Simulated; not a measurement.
Start from a 20-atom supercell of WC (space group P-6m2, No. 187; a = 2.899 Å, c = 2.828 Å) at its relaxed geometry.

Computed with PBEsol, without spin-orbit coupling, earlier PAW set.

One neutral defect a cell, atoms relaxed at fixed cell.

One change was made to it. Results:

```json
[
 {"quantity": "largest displacement of a host atom from its site in the perfect cell", "base": "–", "after": "0.30 Å"},
 {"quantity": "pressure", "base": "0.0 GPa", "after": "33.5 GPa"}
]
```

Which of these changes matches the shifts?
A) W on a C site (antisite)
B) H interstitial (started 1.82 Å from the nearest host atom)
C) Pb on a C site, symmetric start

A, W on a C site (antisite). For comparison, the pressure in the other runs: H interstitial (started 1.82 Å from the nearest host atom) gives 4.2 GPa; Pb on a C site, symmetric start gives 42.2 GPa.

In so small a cell the defect repeats every few ångströms: this is an ordered compound, not a dilute defect. The Pb run started from unshaken atomic sites, but the supercell with the defect has no symmetry (P1), so none was imposed on its relaxation; the others started slightly shaken. The final runs are not spin-polarised.
